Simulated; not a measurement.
Start from KCl in the rock salt structure (space group Fm-3m, No. 225).

```yaml
crystal:
  lattice:
    - [0.00000, 3.19072, 3.19072]
    - [3.19072, 0.00000, 3.19072]
    - [3.19072, 3.19072, 0.00000]
  atoms:
    - { symbol: K, position: [0.00000, 0.00000, 0.00000] }
    - { symbol: Cl, position: [0.50000, 0.50000, 0.50000] }
```

Cartesian axes are those of the cell as printed.

All numbers come from PBE, spin-orbit coupling left out.

For the base:

```
Item                    Value
-------------  --------------
Electron mass  0.45 mₑ (at Γ)
Pressure             0.00 GPa
Band gap              5.05 eV
```

One thing is altered: tensile biaxial strain of 2.50 % in the plane normal to [001], as in epitaxy on a mismatched substrate; the out-of-plane cell vector and the atoms relax.

Q: Estimate the effect on the ratio −ε⊥/ε∥, electron mass, pressure and band gap.

A: The ratio −ε⊥/ε∥ amounts to 0.34; the electron mass becomes 0.48 mₑ out of plane, 0.45 mₑ in plane (at Γ) (base: 0.45 mₑ (at Γ)); the pressure (mean of the normal stresses, compression positive) goes from zero to -0.55 GPa; the band gap decreases by 0.14 eV to 4.91 eV.

Effective masses come from finite differences of ±0.01 Å⁻¹. Stability against distortions was not tested.
